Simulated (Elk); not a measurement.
Elk run on AlN (P6_3mc, 4 atoms in the cell): self-consistent single point.

Level of theory: LDA (PW92), all-electron FP-LAPW, Elk's shipped species files, LAPW+lo basis (Elk).

```
CELL_PARAMETERS angstrom
      3.13485     0.00000     0.00000
     -1.56742     2.71486     0.00000
      0.00000     0.00000     5.02699
ATOMIC_POSITIONS crystal
  Al 0.66667 0.33333 0.49929
  Al 0.33333 0.66667 0.99929
  N  0.66667 0.33333 0.88071
  N  0.33333 0.66667 0.38071
```

Reference input (self-consistent single point, DFT, PBE, all-electron FP-LAPW, Elk's shipped species files, LAPW+lo basis): xctype = 20; rgkmax = 7.5; stype = 0; swidth = 0.0001 Ha; ngridk = 12 12 7; gmaxvr = 14 1/bohr; nxoapwlo = 1; rmtscf = 0.84. This run's input differs from it in these lines:

```diff
@@ -4,3 +4,3 @@
 xctype
-  20
+  3
```

Output, abridged:

```
│ Self-consistent loop started │
│ Loop number : 1 │
 total energy                :     -598.919728096
│ Loop number : 2 │
 total energy                :     -598.795147590
RMS change in Kohn-Sham potential (target) :   0.3499438082     (  0.1000000000E-05)
Absolute change in total energy (target)   :   0.1245805061     (  0.1000000000E-03)
│ Loop number : 3 │
 total energy                :     -596.384258258
RMS change in Kohn-Sham potential (target) :   0.1832397351     (  0.1000000000E-05)
Absolute change in total energy (target)   :    2.442034458     (  0.1000000000E-03)
│ Loop number : 4 │
   [... lines left out ...]
Absolute change in total energy (target)   :   0.7971189257E-03 (  0.1000000000E-03)
│ Loop number : 13 │
 total energy                :     -592.836853410
RMS change in Kohn-Sham potential (target) :   0.5157153242E-06 (  0.1000000000E-05)
Absolute change in total energy (target)   :   0.1665273422E-03 (  0.1000000000E-03)
│ Loop number : 14 │
 total energy                :     -592.836860719
RMS change in Kohn-Sham potential (target) :   0.1667367252E-06 (  0.1000000000E-05)
Absolute change in total energy (target)   :   0.3432306539E-04 (  0.1000000000E-03)
Convergence targets achieved

│ Loop number : 15 │

Energies :
 Fermi                       :     0.213045755196
 total energy                :     -592.836858723

Density of states at Fermi energy :   0.7849173314E-05
 (states/Hartree/unit cell)

Estimated indirect band gap :   0.1473478187
 from k-point      1 to k-point      1
Estimated direct band gap   :   0.1473478187
 at k-point      1

Charges :
 core                        :    12.00000000
 valence                     :    28.00000000
 interstitial                :    6.947860859
 muffin-tins (core leakage)
  species :    1 (Al)
   atom    1                 :    10.76841115     (  0.3151739435E-02)
   atom    2                 :    10.76841115     (  0.3151739435E-02)
  species :    2 (N)
   atom    1                 :    5.757658417     (  0.4179702934E-05)
   atom    2                 :    5.757658417     (  0.4179702934E-05)
 total in muffin-tins        :    33.05213914
 total calculated charge     :    39.98343428
 total charge                :    40.00000000
 error                       :   0.1656571517E-01

│ Self-consistent loop stopped │
```

The run converged in 15 iterations. The count includes the last loop, which Elk runs after its targets are met. Against the reference run the gap on the mesh goes from 3.945 to 4.010 eV.

The starting cell comes from a database of computed structures (which also holds hypothetical and non-ambient phases and stackings), without a prior relaxation at this level. Its lattice was rescaled by a random factor within 2.5 % of one. Values depend on the basis (sphere radii, cutoffs, local orbitals), which need not be converged.

Cost on one core of a shared machine: roughly 4 min.
